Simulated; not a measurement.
Start of a relaxation of (MgSe)7/(CdS)5 zinc blende (110) superlattice on Ge (MgSe and CdS held in this type, which need not be the stable form) (the substrate's cell is 0.3 % off cubic on its mesh, so the two in-plane strains differ):

```yaml
crystal:
  lattice:
    - [4.07765, 0.00000, 0.00000]
    - [0.00000, 5.75065, 0.00000]
    - [0.00000, 0.00000, 26.01836]
  atoms:
    - { symbol: Mg, position: [0.00000, 0.00000, 0.00000] }
    - { symbol: Se, position: [0.50000, 0.25000, 0.00000] }
    - { symbol: Mg, position: [0.50000, 0.50000, 0.08391] }
    - { symbol: Se, position: [0.00000, 0.75000, 0.08391] }
    - { symbol: Mg, position: [0.00000, 0.00000, 0.16782] }
    - { symbol: Se, position: [0.50000, 0.25000, 0.16782] }
    - { symbol: Mg, position: [0.50000, 0.50000, 0.25173] }
    - { symbol: Se, position: [0.00000, 0.75000, 0.25173] }
    - { symbol: Mg, position: [0.00000, 0.00000, 0.33565] }
    - { symbol: Se, position: [0.50000, 0.25000, 0.33565] }
    - { symbol: Mg, position: [0.50000, 0.50000, 0.41956] }
    - { symbol: Se, position: [0.00000, 0.75000, 0.41956] }
    - { symbol: Mg, position: [0.00000, 0.00000, 0.50347] }
    - { symbol: Se, position: [0.50000, 0.25000, 0.50347] }
    - { symbol: Cd, position: [0.50000, 0.50000, 0.58669] }
    - { symbol: S, position: [0.00000, 0.75000, 0.58669] }
    - { symbol: Cd, position: [0.00000, 0.00000, 0.66921] }
    - { symbol: S, position: [0.50000, 0.25000, 0.66921] }
    - { symbol: Cd, position: [0.50000, 0.50000, 0.75173] }
    - { symbol: S, position: [0.00000, 0.75000, 0.75173] }
    - { symbol: Cd, position: [0.00000, 0.00000, 0.83426] }
    - { symbol: S, position: [0.50000, 0.25000, 0.83426] }
    - { symbol: Cd, position: [0.50000, 0.50000, 0.91678] }
    - { symbol: S, position: [0.00000, 0.75000, 0.91678] }
```

Method: PBE (plane waves to 420 eV, PAW). Scalar-relativistic, without spin–orbit coupling. Its k-point mesh 6×4×1, Fermi–Dirac width 0.01 eV.

Held fixed: cell quantities a, b, angles; free forces relaxed under 0.02 eV/Å.

What does it relax into, and how much energy is released?

The energy falls by 0.310 eV, and the end has space group Pmm2, which the start had and the run cannot lower.

```yaml
crystal:
  lattice:
    - [4.07765, 0.00000, 0.00000]
    - [0.00000, 5.75065, 0.00000]
    - [0.00000, 0.00000, 26.17380]
  atoms:
    - { symbol: Mg, position: [0.00000, 0.98269, 0.99785] }
    - { symbol: Se, position: [0.50000, 0.24815, 0.00034] }
    - { symbol: Mg, position: [0.50000, 0.48595, 0.08385] }
    - { symbol: Se, position: [0.00000, 0.75300, 0.08285] }
    - { symbol: Mg, position: [0.00000, 0.98436, 0.16730] }
    - { symbol: Se, position: [0.50000, 0.25147, 0.16770] }
    - { symbol: Mg, position: [0.50000, 0.48509, 0.25173] }
    - { symbol: Se, position: [0.00000, 0.75212, 0.25173] }
    - { symbol: Mg, position: [0.00000, 0.98436, 0.33617] }
    - { symbol: Se, position: [0.50000, 0.25147, 0.33577] }
    - { symbol: Mg, position: [0.50000, 0.48595, 0.41962] }
    - { symbol: Se, position: [0.00000, 0.75300, 0.42062] }
    - { symbol: Mg, position: [0.00000, 0.98269, 0.50562] }
    - { symbol: Se, position: [0.50000, 0.24815, 0.50313] }
    - { symbol: Cd, position: [0.50000, 0.50319, 0.58754] }
    - { symbol: S, position: [0.00000, 0.76729, 0.58652] }
    - { symbol: Cd, position: [0.00000, 0.00332, 0.66905] }
    - { symbol: S, position: [0.50000, 0.26606, 0.66967] }
    - { symbol: Cd, position: [0.50000, 0.50455, 0.75173] }
    - { symbol: S, position: [0.00000, 0.76726, 0.75173] }
    - { symbol: Cd, position: [0.00000, 0.00332, 0.83442] }
    - { symbol: S, position: [0.50000, 0.26606, 0.83380] }
    - { symbol: Cd, position: [0.50000, 0.50319, 0.91593] }
    - { symbol: S, position: [0.00000, 0.76729, 0.91695] }
```
